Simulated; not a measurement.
Step 1 of the relaxation of H interstitial in orthorhombic CsPbBr3, charge +1: positions (Å) and forces (eV/Å). Calculation: PBE, PAW (plane waves to 420 eV). 1×2×1 shifted k-points, no spin polarisation. The relaxation began from host sites, with small random moves. Other starts of this defect can end lower.

```
81
Lattice="17.0620 0.0000 0.0000 0.0000 11.8935 0.0000 0.0000 0.0000 16.5253" Properties=species:S:1:pos:R:3:forces:R:3 pbc="T T T"
Cs     0.5012     2.9783     8.1249   -0.0652    0.0518    0.0075
Cs     3.7718     8.9314     4.0591    0.0027   -0.0524   -0.1529
Cs     4.7693     2.9673     4.2683    0.0787    0.0637   -0.0766
Cs     8.0338     8.9164     0.1244   -0.0059   -0.0028   -0.0082
Pb    -0.0071     0.0004     4.1368   -0.2670   -0.0397   -0.1986
Pb    -0.0003     5.9383     4.1344   -0.0773    0.0045   -0.0839
Pb     4.2669    -0.0020     0.0087    0.0484   -0.0229   -0.0146
Pb     4.2609     5.9403     0.0043    0.0340    0.0373    0.0140
Br     0.0678     8.8879     4.7462    0.0703    0.1481    0.0167
Br     1.7475     6.3983     1.6595   -0.0174    0.0032    0.0493
Br     1.7514    11.4401     1.6748   -0.0171    0.0054    0.0505
Br     2.5446     0.4675     5.7471   -0.0418   -0.4754    0.4309
Br     2.5266     5.4894     5.7965    0.0723    0.0248    0.0966
Br     4.1667     2.9756     0.5852   -0.0095   -0.0166    0.0048
Br     4.3870     8.9347     7.7359   -0.6249    0.2147   -0.1557
Br     6.0133     6.3903     2.4613   -0.0018    0.0029    0.0328
Br     6.0048    11.4348     2.4630   -0.0044    0.0098    0.0291
Br     6.7861     0.4489     6.5860   -0.1017   -0.0388    0.0730
Br     6.7867     5.5021     6.5894   -0.0945    0.0265    0.0651
Br     8.4314     2.9715     3.5524   -0.0232    0.0053    0.0287
Cs     0.5067     2.9695    16.3878   -0.0021    0.0180    0.0130
Cs     3.7615     8.9139    12.2572    0.0251   -0.0345    0.1008
Cs     4.7621     2.9678    12.5277    0.0222    0.0249    0.0431
Cs     8.0328     8.9124     8.3928    0.1407   -0.0053    0.0223
Pb     0.0061    -0.0017    12.3876   -0.1637    0.0443    0.2040
Pb     0.0047     5.9522    12.3993   -0.0827   -0.0319    0.0796
Pb     4.3113    -0.0103     8.3000    0.3198    0.4589    0.0774
Pb     4.2630     5.9542     8.2583    0.0379   -0.3405    0.0683
Br     0.1007     8.9210    12.9711    0.0100    0.0495   -0.0397
Br     1.7522     6.3962     9.9256    0.0823   -0.0198   -0.0383
Br     1.7830    11.4882     9.9303   -0.0578   -0.2125   -0.3404
Br     2.5202     0.4455    14.0560   -0.0793   -0.0190   -0.0457
Br     2.5217     5.4981    14.0705   -0.0474    0.0057   -0.0502
Br     4.1657     2.9757     8.8415   -0.0075    0.0332   -0.0366
Br     4.3658     8.9238    15.9377   -0.0050    0.0030    0.0015
Br     6.0117     6.3926    10.7323   -0.0835   -0.0002   -0.1001
Br     6.0144    11.4342    10.7297   -0.1244   -0.0180   -0.1212
Br     6.7897     0.4445    14.8598   -0.0196   -0.0102   -0.0209
Br     6.7782     5.4980    14.8610    0.0115    0.0060   -0.0442
Br     8.4193     2.9717    11.8185   -0.0113    0.0044   -0.0141
Cs     9.0276     2.9786     8.1285    0.0407    0.0012    0.0159
Cs    12.2863     8.9184     3.9960    0.0085   -0.0077    0.0016
Cs    13.2952     2.9780     4.2682   -0.0109    0.0059   -0.0115
Cs    16.5594     8.9264     0.1241    0.0002   -0.0162    0.0117
Pb     8.5305    -0.0021     4.1226    0.0877    0.0089   -0.0588
Pb     8.5340     5.9489     4.1395    0.0434    0.0007   -0.1032
Pb    12.7978    -0.0020     0.0087   -0.0666    0.0156   -0.0146
Pb    12.7902     5.9531    -0.0007   -0.0199   -0.0177    0.0093
Br     8.6298     8.9225     4.7163   -0.0224   -0.0011    0.0176
Br    10.2714     6.4025     1.6618    0.0011   -0.0184    0.0342
Br    10.2838    11.4417     1.6734    0.0043    0.0109    0.0093
Br    11.0538     0.4604     5.7978   -0.0277   -0.0239    0.0198
Br    11.0533     5.5021     5.8043   -0.0241    0.0081   -0.0015
Br    12.6919     2.9783     0.5903    0.0056   -0.0235   -0.0117
Br    12.9072     8.9265     7.6741    0.0144   -0.0217    0.0109
Br    14.5433     6.3939     2.4556    0.0490   -0.0017    0.0310
Br    14.5411    11.4328     2.4655    0.0782    0.0211    0.0466
Br    15.3174     0.4600     6.5903    0.0488   -0.0089   -0.0098
Br    15.3193     5.5019     6.5897    0.0123   -0.0044    0.0034
Br    16.9513     2.9815     3.5463    0.0356   -0.1067    0.0281
Cs     9.0313     2.9702    16.4029    0.0006    0.0085   -0.0095
Cs    12.2960     8.9168    12.2556   -0.0121   -0.0068    0.0189
Cs    13.2931     2.9789    12.5211   -0.0199    0.0047    0.0016
Cs    16.6001     8.8859     8.4205   -0.1847   -0.0339    0.0043
Pb     8.5304    -0.0081    12.3901    0.1387    0.0343    0.1343
Pb     8.5301     5.9390    12.3894    0.0633   -0.0004    0.0881
Pb    12.7914    -0.0074     8.2627   -0.0333    0.0294   -0.0255
Pb    12.7922     5.9521     8.2569    0.0016   -0.0214    0.0097
Br     8.6323     8.9252    12.9816   -0.0077   -0.0116   -0.0325
Br    10.2814     6.3923     9.9271   -0.0161    0.0020    0.0020
Br    10.2781    11.4395     9.9396   -0.0018   -0.0044   -0.0247
Br    11.0568     0.4565    14.0676   -0.0418   -0.0239   -0.0100
Br    11.0593     5.4918    14.0647   -0.0335    0.0165   -0.0127
Br    12.6924     2.9671     8.8515   -0.0013    0.0142   -0.0211
Br    12.8949     8.9192    15.9432    0.0031    0.0228    0.0071
Br    14.5438     6.3987    10.7169    0.0594   -0.0122    0.0199
Br    14.5386    11.4389    10.7178    0.1175    0.0183    0.0545
Br    15.3118     0.4502    14.8645    0.1337   -0.0334   -0.1778
Br    15.3112     5.4989    14.8512    0.0472    0.0117   -0.0670
Br    16.9493     2.9685    11.8055    0.0261   -0.0297   -0.0005
H      2.2314    10.2616     7.3891    0.5825    0.2893    0.0459
```

The cell's energy here lies 2.56 eV above the relaxed end, reached after 18 steps.
